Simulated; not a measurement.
Consider BeS in the zinc blende structure (space group F-43m, No. 216; a = 4.838 Å). Axes: x, y, z lie along the cube axes.

The values are results of PBEsol (PAW, no SOC), not measurements.

For the base:

| Property | Value |
|---|---|
| Electron mass | 0.80 mₑ along k, 0.28 mₑ across (at X) |
| Smallest direct gap | 5.54 eV |

Now apply this change: the cell is compressed by 2.57 % along x with no lateral relaxation, atoms relaxed at fixed cell.

Question: Predict the new electron mass and smallest direct gap.

Answer: The electron mass goes from 0.80 mₑ along k, 0.28 mₑ across (at X) to 0.75 mₑ along k, 0.28 mₑ across (at X); the smallest direct gap shrinks by 0.087 eV, from 5.54 eV to 5.46 eV.

The cells carry an imposed strain or load. Effective masses come from finite differences of ±0.01 Å⁻¹. Along k means along the line from Γ to the band edge. No phonon test of stability was made.
